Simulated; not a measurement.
## As: stacking variants

Consider As in the A7 type structure (space group R-3m, No. 166; a = 3.761 Å, c = 10.734 Å (hexagonal axes); layered).

The variants are hypothetical stackings. Each is fully relaxed, and the layers move far apart: the height per layer is 3.58 Å in A7 but 5.40 Å in the one-layer variant, and the two-layer cells are 10.89 Å (P6_3/mmc) and 10.01 Å (P-3m1) high. The gaps therefore reflect the wider spacing as well as the stacking. Here a/√3 is a third of the long diagonal of a hexagonal layer's cell, and shifts in brackets are in units of the in-plane vectors.

Levels (PAW): r2SCAN+rVV10 (500 eV, scalar-relativistic without spin-orbit coupling); HSE06 (420 eV, spin-orbit coupling left out).

Band gaps by level, all at the geometries relaxed with r2SCAN+rVV10:

| case | r2SCAN+rVV10 | HSE06 |
|---|---|---|
| base | zero | – |
| one layer a cell, next layer shifted by a/√3 the opposite way to A7, so that facing atoms of neighbouring layers sit atop each other, start R-3m | 0.93 eV | 1.32 eV |
| two layers a cell, second turned by 180° and shifted by a/√3 the other way, start P6_3/mmc | 0.99 eV | 1.37 eV |
| two layers a cell, second shifted by a/√3 one way, start P-3m1 | 0.33 eV | 0.65 eV |

Single points use the geometry relaxed with r2SCAN+rVV10. HSE06 was sampled on its mesh, a few special points and the semilocal edge points, so its gap is an upper bound. Stability against distortions was not tested.
